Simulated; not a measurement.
## Response to strain in SiC

Base system: SiC in the zinc blende structure (space group F-43m, No. 216; a = 4.380 Å). Axes: x, y, z lie along the cube axes.

Strains are applied to the cell and any free atomic positions relax; under biaxial strain the out-of-plane vector relaxes too.

Method: PBE, PAW, 420 eV (no spin-orbit coupling), earlier PAW set.

For the base:

| Quantity | Result |
|---|---|
| Band gap | 1.37 eV |

### Question
The aim is a band gap between 0.74 eV and 0.80 eV. Which of these changes reaches it?
A. tensor shear ε_yz = +3.56 %
B. uniaxial strain ε_xx = +1.05 %
C. biaxial strain −3.84 %, plane normal [001], relaxed out of plane

### Answer
A, tensor shear ε_yz = +3.56 %. It gives 0.78 eV; uniaxial strain ε_xx = +1.05 % gives 1.33 eV; biaxial strain −3.84 %, plane normal [001], relaxed out of plane gives 0.97 eV. Changes not listed may reach it too

Whether these cells are dynamically stable was not tested.
